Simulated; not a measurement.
The work function (top / bottom face where they differ) in a series of structures.

Cell A: a slab of Mo (bcc, Im-3m) cut along (110), 21 atoms, oblique cell of 6.32 × 5.48 Å (28.3 Å²), symmetry Cm within 0.02 Å, 10.3 Å thick under 16 Å of vacuum, in-plane vectors held at the crystal's; planes from bottom to top: Mo4 × 5 | F; added, foreign or displaced atoms, above the top plane: F bound to 3 Mo at 2.13–2.35 Å; spin state with PBE: run without spin, k-point mesh 9×10×1.
```
CELL_PARAMETERS angstrom
      6.32217     0.00000     0.00000
      3.16109     4.47045     0.00000
      0.00000     0.00000    26.18131
ATOMIC_POSITIONS crystal
  Mo 0.00107 0.99824 0.30882
  Mo 0.50073 0.99816 0.30882
  Mo 0.00031 0.49929 0.30860
  Mo 0.50093 0.49805 0.30841
  Mo 0.75084 0.49837 0.39005
  Mo 0.25070 0.49843 0.39004
  Mo 0.75030 0.99942 0.38998
  Mo 0.25089 0.99823 0.38968
  Mo 0.00070 0.99828 0.47591
  Mo 0.50092 0.99843 0.47591
  Mo 0.00110 0.49782 0.47558
  Mo 0.50007 0.49991 0.47570
  Mo 0.75344 0.49532 0.56199
  Mo 0.25136 0.49531 0.56200
  Mo 0.75271 0.99453 0.56065
  Mo 0.24956 0.00077 0.56189
  Mo 0.00977 0.97987 0.64482
  Mo 0.51030 0.97990 0.64484
  Mo 0.98453 0.53093 0.64520
  Mo 0.50871 0.48250 0.64075
  F  0.15857 0.18322 0.70102
```

Cell B: a slab of Mo (bcc, Im-3m) cut along (110), 6 atoms, oblique cell of 3.16 × 2.74 Å (7.1 Å²), symmetry Cm within 0.02 Å, 10.3 Å thick under 16 Å of vacuum, in-plane vectors held at the crystal's; planes from bottom to top: Mo × 5 | F; added, foreign or displaced atoms, above the top plane: F bound to 3 Mo at 2.10–2.30 Å; spin state with PBE: run without spin, k-point mesh 18×21×1.
```xyz
6
Lattice="3.1611 0.0000 0.0000 1.5805 2.2352 0.0000 0.0000 0.0000 26.1813" Properties=species:S:1:pos:R:3 pbc="T T T"
Mo     0.0001    -0.0012     8.0559
Mo     1.5805     0.0016    10.1882
Mo     0.0000     0.0030    12.4312
Mo     1.5803    -0.0172    14.6814
Mo     0.0003    -0.0948    16.8420
F      1.5804     0.6674    18.3348
```

All numbers come from an electronic-structure code, plane waves with PAW, the program's default PAW set, cutoff 420 eV, 500 eV for r2SCAN. The structures are at rest with PBE, within the held lattices; other levels are single points on them. Neutral cells; Fermi-Dirac smearing of at most 0.10 eV in the solids, energies taken to zero width. The lattices are those relaxed with PBE, so at other levels the solids can be strained, which adds to the spread. Larger cells are relaxed from a start prepared with the learned potential CHGNet till forces fall under 0.03 eV/Å, which some starts already meet. The structures are the rest points that the relaxations reached, not proven lowest. The d electrons get no Hubbard U. No correction for cell size. Spin-orbit coupling is left out. A dispersion term ran beside these levels; it doesn't touch the electrons. Vacuum level less Fermi level; the slabs are metallic.

Problem. Give the work function (top / bottom face where they differ) (eV) at the level PBE, cell by cell.

Solution. 
```csv
system,PBE
A,4.63 / 4.52
B,5.63 / 4.56
```

With PBE the top face's value of B exceeds that of A by 1 eV.

Problem. How do the other levels compare?

Solution. 
| cell | r2SCAN |
|---|---|
| A | 4.66 / 4.55 |
| B | 5.82 / 4.58 |

With r2SCAN the top face's value of B exceeds that of A by 1.16 eV.
